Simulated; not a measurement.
## AlN (model structure, started from the HgO type, Fm-3m, No. 225, 6 atoms in the cell)

Calculation: PBE-D3(BJ) (PAW).

Numerical settings: plane-wave cutoff 520 eV, 12×12×4 k mesh (along the axes of the cell as run), Fermi–Dirac smearing 0.01 eV, scalar-relativistic PAW data made under PBE.

Cell (relaxed at this level):

```yaml
crystal:
  lattice:
    - [2.85339, 0.00000, 0.00000]
    - [-1.42670, 2.47111, 0.00000]
    - [0.00000, 0.00000, 6.98935]
  atoms:
    - { symbol: Al, position: [0.33334, 0.33334, 0.50000] }
    - { symbol: Al, position: [0.66666, 0.00000, 0.83333] }
    - { symbol: Al, position: [0.00000, 0.66666, 0.16667] }
    - { symbol: N, position: [0.33333, 0.33333, 0.00000] }
    - { symbol: N, position: [0.66667, 0.00000, 0.33333] }
    - { symbol: N, position: [0.00000, 0.66667, 0.66667] }
```

For AlN (model structure, started from the HgO type, Fm-3m, No. 225, 6 atoms in the cell), the band gap is 4.69 eV (indirect). The smallest direct gap on the k points sampled is 5.75 eV.

Note: the relaxation could raise the start's symmetry but not lower it, so the cell can be a saddle point.

Computed values are for the static lattice.

Computing time: very roughly 18 core-seconds.

A model structure was made by putting elements into a prototype or built by hand; it is no filed structure, need not be a known phase, and can be a saddle point held by its symmetry.
